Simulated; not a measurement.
Starting structure for H on the unreconstructed (100) surface of rock-salt YN (top plane N + Y), one in a 2x2 cell, started at the site 'top Y'.

```yaml
crystal:
  lattice:
    - [6.93821, 0.00000, 0.00000]
    - [0.00000, 6.93821, 0.00000]
    - [0.00000, 0.00000, 26.50000]
  atoms:
    - { symbol: N, position: [0.00000, 0.00000, 0.36517] }
    - { symbol: N, position: [0.00000, 0.50000, 0.36517] }
    - { symbol: N, position: [0.50000, 0.00000, 0.36517] }
    - { symbol: N, position: [0.50000, 0.50000, 0.36517] }
    - { symbol: Y, position: [0.25000, 0.25000, 0.36358] }
    - { symbol: Y, position: [0.25000, 0.75000, 0.36358] }
    - { symbol: Y, position: [0.75000, 0.25000, 0.36358] }
    - { symbol: Y, position: [0.75000, 0.75000, 0.36358] }
    - { symbol: N, position: [0.25000, 0.25000, 0.45255] }
    - { symbol: N, position: [0.25000, 0.75000, 0.45255] }
    - { symbol: N, position: [0.75000, 0.25000, 0.45255] }
    - { symbol: N, position: [0.75000, 0.75000, 0.45255] }
    - { symbol: Y, position: [0.00000, 0.00000, 0.45359] }
    - { symbol: Y, position: [0.00000, 0.50000, 0.45359] }
    - { symbol: Y, position: [0.50000, 0.00000, 0.45359] }
    - { symbol: Y, position: [0.50000, 0.50000, 0.45359] }
    - { symbol: N, position: [0.00000, 0.00000, 0.54745] }
    - { symbol: N, position: [0.00000, 0.50000, 0.54745] }
    - { symbol: N, position: [0.50000, 0.00000, 0.54745] }
    - { symbol: N, position: [0.50000, 0.50000, 0.54745] }
    - { symbol: Y, position: [0.25000, 0.25000, 0.54641] }
    - { symbol: Y, position: [0.25000, 0.75000, 0.54641] }
    - { symbol: Y, position: [0.75000, 0.25000, 0.54641] }
    - { symbol: Y, position: [0.75000, 0.75000, 0.54641] }
    - { symbol: N, position: [0.25000, 0.25000, 0.63483] }
    - { symbol: N, position: [0.25000, 0.75000, 0.63483] }
    - { symbol: N, position: [0.75000, 0.25000, 0.63483] }
    - { symbol: N, position: [0.75000, 0.75000, 0.63483] }
    - { symbol: Y, position: [0.00000, 0.00000, 0.63642] }
    - { symbol: Y, position: [0.00000, 0.50000, 0.63642] }
    - { symbol: Y, position: [0.50000, 0.00000, 0.63642] }
    - { symbol: Y, position: [0.50000, 0.50000, 0.63642] }
    - { symbol: H, position: [0.50000, 0.00000, 0.72171] }
```

The numbers are results of PBE (plane waves to 420 eV, PAW), not measurements.

Model: 33-atom slab, 7.2 Å thick at the start under the adsorbate (thin: gaps and levels are the slab's own), 3x3x1 mesh, Fermi-Dirac 0.01 eV, dipole correction, 16 atoms held, the rest relaxed; held to the start's symmetry, so lower structures may exist; spin-polarised, no spin-orbit, no U, no dispersion correction. The slab shows no gap on its mesh.

### Question
Give the relaxed structure and the energy gained.

### Answer
the energy falls by 0.16 eV. Largest moves (Å, atoms counted from 1):

| atom | Δx | Δy | Δz |
|---|---|---|---|
| Y31 | 0.00 | 0.00 | 0.18 |
| H33 | 0.00 | 0.00 | 0.08 |
| N19 | 0.00 | 0.00 | -0.06 |
| Y32 | 0.00 | 0.00 | 0.03 |
| Y29 | 0.00 | 0.00 | 0.03 |

Path of the relaxation:

| step | E − E_final (eV) | largest force component (eV/Å) |
|---|---|---|
| 1 | 0.157 | 1.310 |
| 3 | 0.024 | 0.340 |
| 4 | 0.007 | 0.166 |
| 5 | 0.000 | 0.025 |
| 6 | 0.000 | 0.025 |
